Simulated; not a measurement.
End structure of H on the 1x1 (110) surface of zinc-blende GaP (cut with top plane Ga + P), one in a 2x1 cell, started at the site 'top P':

Host crystal: zinc-blende GaP, with a band gap (PBE, scalar-relativistic without spin-orbit coupling).

```xyz
21
Lattice="7.7885 0.0000 0.0000 0.0000 5.5073 0.0000 0.0000 0.0000 27.0000" Properties=species:S:1:pos:R:3 pbc="T T T"
Ga     1.9471     3.0361    10.0247
Ga     5.8413     3.0361    10.0247
P      0.0000     4.1816     9.4060
P      3.8942     4.1816     9.4060
Ga     0.0000    -0.1252    11.4860
Ga     3.8942    -0.1252    11.4860
P      1.9471     1.2562    11.5550
P      5.8413     1.2562    11.5550
Ga     1.9562     2.6501    13.5064
Ga     5.8323     2.6501    13.5064
P      0.0000     4.0382    13.5055
P      3.8942     4.0410    13.5074
Ga     0.0000    -0.0770    15.4359
Ga     3.8942    -0.1998    15.5272
P      1.9784     1.2538    15.4679
P      5.8100     1.2538    15.4679
Ga     2.1106     2.8353    17.1998
Ga     5.6779     2.8353    17.1998
P      0.0000     3.9208    17.3307
P      3.8942     4.2377    17.6929
H      0.0000     4.7897    18.4589
```

Slab: 21 atoms, 8.2 Å thick at the start under the adsorbate (thin: gaps and levels are the slab's own); k 3x4x1, smearing 0.01 eV, dipole-corrected; single point; on the structure that PBE left under its start's symmetry; spin-polarised, ending with about 1.0 μB a cell, a value that depends on the mesh; orders that need a larger cell were not tried, no spin-orbit, no U, no dispersion correction. The slab shows no gap over 0.04 eV on its mesh. The program's check for a lower electronic state was not made. At the end it is bonded to P. In PBE it is, or lies within 0.03 eV of, the lowest of the starts that converged; the order may differ at this level.

A negative adsorption energy means that the adsorbate is more stable on the surface than in its reference.

Q: Estimate the adsorption energy against ½ H2(g) at the same level that r2SCAN, at the PBE geometry and the start's symmetry run with an electronic-structure code returns for this input.

A: 0.62 eV

Q: What work function of the top face does r2SCAN, at the PBE geometry and the start's symmetry give?

A: 3.72 eV

Q: Predict the change of the step from the bottom to the top vacuum level, against the clean slab from r2SCAN, at the PBE geometry and the start's symmetry.

A: -0.51 eV
